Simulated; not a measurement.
## SnS2 under a change: biaxial strain −2.67 %, plane normal [001], relaxed out of plane

The reference is SnS2 in the CdI2 type structure (space group P-3m1, No. 164; a = 3.6260 Å, c = 5.5735 Å; layered, stacked along the Cartesian z axis). Axes: x lies along a and z along c of the hexagonal cell.

One thing is altered: compressive biaxial strain of 2.67 % in the plane normal to [001], as in epitaxy on a mismatched substrate; the out-of-plane cell vector and the atoms relax.

All numbers come from plane-wave PAW DFT at the PBEsol-D3(BJ) level (unnamed code 420 eV), no spin-orbit coupling. k-mesh 11×11×6 (Γ-centred); smearing 0.05 eV (Fermi–Dirac).

```json
[
 {"quantity": "volume per atom", "base": "21.15 Å³", "changed": "20.53 Å³", "shift": "-0.626 Å³"},
 {"quantity": "shortest interatomic distance", "base": "2.560 Å", "changed": "2.536 Å", "shift": "-0.0247 Å"},
 {"quantity": "pressure (mean of the normal stresses, compression positive)", "base": "0.00 GPa", "changed": "3.10 GPa", "shift": "+3.10 GPa"},
 {"quantity": "band gap", "base": "0.96 eV", "changed": "1.19 eV", "shift": "+0.23 eV"},
 {"quantity": "gap character", "base": "indirect, K–Γ (87 % along) → k = (0, 0.455, 1/3) in the run's primitive reciprocal basis", "changed": "indirect, K–Γ (80 % along) → k = (0, 0.455, -1/3) in the run's primitive reciprocal basis", "shift": "–"},
 {"quantity": "smallest direct gap", "base": "1.58 eV", "changed": "1.89 eV", "shift": "+0.31 eV"},
 {"quantity": "width of the top valence band", "base": "2.13 eV", "changed": "2.01 eV", "shift": "-0.12 eV"},
 {"quantity": "out-of-plane strain", "base": "–", "changed": "+2.44 %", "shift": "–"},
 {"quantity": "ratio −ε⊥/ε∥", "base": "–", "changed": "0.91", "shift": "–"},
 {"quantity": "mean in-plane stress (compression positive)", "base": "–", "changed": "+4.7 GPa", "shift": "–"}
]
```

Final structure (turned so that z lies along the plane normal):

```
SnS2
1.0
    3.52922     0.00000     0.00000
    1.76461     3.05639     0.00000
    0.00000     0.00000     5.70933
Sn S
1 2
Direct
  0.00000   0.00000   0.00000
  0.33333   0.33333   0.26432
  0.66667   0.66667   0.73568
```

Gaps are Kohn–Sham eigenvalue differences; semilocal functionals usually give less than the measured gap. Whether these cells are dynamically stable was not tested.
